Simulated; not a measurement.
A thermal frame of free sheet of monolayer 1T SnSe2, cell Sn16Se32, with vacuum along z, from MD with PBE, large-core Se at 900 K. These are r2SCAN (plane waves, PAW) values and carry that method's errors.

```yaml
plane_wave_cutoff: 500 eV
k-points: Γ only
Fermi-Dirac width: 0.078 eV
spin: not polarised; no spin-orbit coupling
```

A check of the k-sampling: on the last frame of the same run a denser mesh moved the PBE, large-core Se forces by 0.067 eV/Å rms and the free energy by -1 meV/atom.

```yaml
crystal:
  lattice:
    - [15.47400, 0.00000, 0.00000]
    - [-7.73700, 13.40088, 0.00000]
    - [0.00000, 0.00000, 16.19007]
  atoms:
    - { symbol: Se, position: [0.05617, 0.13706, 0.60498] }
    - { symbol: Se, position: [0.16309, 0.06495, 0.42241] }
    - { symbol: Sn, position: [0.98595, 0.96455, 0.54500] }
    - { symbol: Se, position: [0.09812, 0.39211, 0.65185] }
    - { symbol: Se, position: [0.14415, 0.34751, 0.42439] }
    - { symbol: Sn, position: [0.98422, 0.18766, 0.48983] }
    - { symbol: Se, position: [0.12877, 0.68363, 0.67978] }
    - { symbol: Se, position: [0.14969, 0.57216, 0.45681] }
    - { symbol: Sn, position: [0.03759, 0.50995, 0.59090] }
    - { symbol: Se, position: [0.10216, 0.93845, 0.66325] }
    - { symbol: Se, position: [0.14028, 0.82516, 0.47378] }
    - { symbol: Sn, position: [0.02239, 0.74381, 0.60444] }
    - { symbol: Se, position: [0.37635, 0.20282, 0.58816] }
    - { symbol: Se, position: [0.34385, 0.03296, 0.39296] }
    - { symbol: Sn, position: [0.24571, 0.99856, 0.55415] }
    - { symbol: Se, position: [0.34193, 0.40652, 0.58519] }
    - { symbol: Se, position: [0.39851, 0.33235, 0.36107] }
    - { symbol: Sn, position: [0.25278, 0.25397, 0.48643] }
    - { symbol: Se, position: [0.33011, 0.65797, 0.63467] }
    - { symbol: Se, position: [0.37819, 0.54553, 0.40693] }
    - { symbol: Sn, position: [0.23996, 0.48771, 0.54050] }
    - { symbol: Se, position: [0.37857, 0.93790, 0.61077] }
    - { symbol: Se, position: [0.40560, 0.80101, 0.42610] }
    - { symbol: Sn, position: [0.25133, 0.75539, 0.55265] }
    - { symbol: Se, position: [0.62485, 0.15905, 0.53684] }
    - { symbol: Se, position: [0.62612, 0.02298, 0.31695] }
    - { symbol: Sn, position: [0.47077, 0.99197, 0.44679] }
    - { symbol: Se, position: [0.60693, 0.38734, 0.53543] }
    - { symbol: Se, position: [0.62562, 0.30439, 0.29988] }
    - { symbol: Sn, position: [0.48836, 0.21743, 0.46495] }
    - { symbol: Se, position: [0.64728, 0.66783, 0.56088] }
    - { symbol: Se, position: [0.64758, 0.56786, 0.31136] }
    - { symbol: Sn, position: [0.49355, 0.46573, 0.46621] }
    - { symbol: Se, position: [0.64330, 0.89895, 0.62491] }
    - { symbol: Se, position: [0.60728, 0.81783, 0.36401] }
    - { symbol: Sn, position: [0.49038, 0.72161, 0.52363] }
    - { symbol: Se, position: [0.81221, 0.16972, 0.54305] }
    - { symbol: Se, position: [0.90264, 0.04339, 0.38090] }
    - { symbol: Sn, position: [0.73189, 0.99883, 0.43599] }
    - { symbol: Se, position: [0.85049, 0.46372, 0.58991] }
    - { symbol: Se, position: [0.88402, 0.32573, 0.37231] }
    - { symbol: Sn, position: [0.69455, 0.20972, 0.37596] }
    - { symbol: Se, position: [0.85523, 0.61817, 0.53094] }
    - { symbol: Se, position: [0.89458, 0.47461, 0.30212] }
    - { symbol: Sn, position: [0.74312, 0.47746, 0.39979] }
    - { symbol: Se, position: [0.76763, 0.84566, 0.62580] }
    - { symbol: Se, position: [0.92411, 0.80696, 0.44102] }
    - { symbol: Sn, position: [0.71893, 0.72835, 0.40693] }
```

Task: Give the forces on atoms 1, 4, 14, 20, 23, 25, 28, 32, 45, 47 (eV/Å).

Result: 
| atom | Fx Fy Fz |
|---|---|
| Se1 | 0.379 0.991 1.007 |
| Se4 | -0.771 0.488 -0.293 |
| Se14 | 0.079 0.379 -0.254 |
| Se20 | -0.154 1.107 0.771 |
| Se23 | -0.634 0.157 0.014 |
| Se25 | -1.022 -0.445 -1.636 |
| Se28 | -0.109 0.632 -0.284 |
| Se32 | 0.594 0.029 1.096 |
| Sn45 | -0.211 0.059 -0.688 |
| Se47 | -0.606 -0.424 -0.071 |
